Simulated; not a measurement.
## Mg2Si: biaxial strain −3.83 %, plane normal [001], relaxed out of plane

Base system: Mg$_{2}$Si (space group Fm-3m, No. 225; a = 6.338 Å). Axes: x, y, z lie along the cube axes.

The change: compressive biaxial strain of 3.83 % in the plane normal to [001], as in epitaxy on a mismatched substrate; the out-of-plane cell vector and the atoms relax.

Calculations: r2SCAN (plane waves to 500 eV, PAW, spin-orbit coupling left out). Settings: 9×9×9 k-points, 0.05 eV Fermi–Dirac smearing.

| quantity | base | changed | shift |
|---|---|---|---|
| volume per atom | 21.22 Å³ | 19.92 Å³ | -1.293 Å³ |
| space group | Fm-3m (No. 225) | I4/mmm (No. 139) | – |
| energy relative to the base (free energy F) | 0 meV/atom | +30 meV/atom | +30 meV/atom |
| band gap | 0.45 eV | 0.20 eV | -0.25 eV |
| gap character | – | indirect, Γ → X | – |
| smallest direct gap | 2.48 eV | 2.35 eV | -0.13 eV |
| valley order (the lowest conduction-band minima on the path, energy above the VBM, named in the base's zone) | X along ⟨100⟩ 0.45 eV; L along ⟨111⟩ 1.76 eV | X along [100] 0.20 eV; X along [001] 0.45 eV | – |
| out-of-plane strain | – | +1.53 % | – |
| ratio −ε⊥/ε∥ | – | 0.40 | – |

Whether these cells are dynamically stable was not tested. The zero or small gap of Mg2Si under biaxial strain −3.83 %, plane normal [001], relaxed out of plane can change with the level of theory. k-point labels follow each cell's own Brillouin zone.

The program is an electronic-structure code.
